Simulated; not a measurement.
Neutral vacancies and substitutions in the top plane and in the middle of a thin slab of the 1x1 (0001) surface of hcp Co, ferromagnetic, one in a 3x3 cell. Formation energies count from the elements' reference phases (gases for N, O, F, Cl, S8 for S). A negative difference means that the defect prefers the surface.

These are PBE (plane waves to 420 eV, PAW) values and carry that method's errors.

| defect | at the surface (eV) | in the middle (eV) | surface − middle (eV) |
|---|---|---|---|
| Al on Co | -1.15 | -0.65 | -0.50 |
| Cu on Co | … | 0.54 | … |
| Mn on Co | … | 0.53 | … |
| Ru on Co | … | 0.85 | … |
| Co vacancy | … | 1.90 | … |

### Question
Fill in the missing entries.

### Answer

- Cu on Co, at the surface (eV): 0.14
- Cu on Co, surface − middle (eV): -0.40
- Mn on Co, at the surface (eV): 0.36
- Mn on Co, surface − middle (eV): -0.18
- Ru on Co, at the surface (eV): 0.63
- Ru on Co, surface − middle (eV): -0.21
- Co vacancy, at the surface (eV): 1.46
- Co vacancy, surface − middle (eV): -0.44
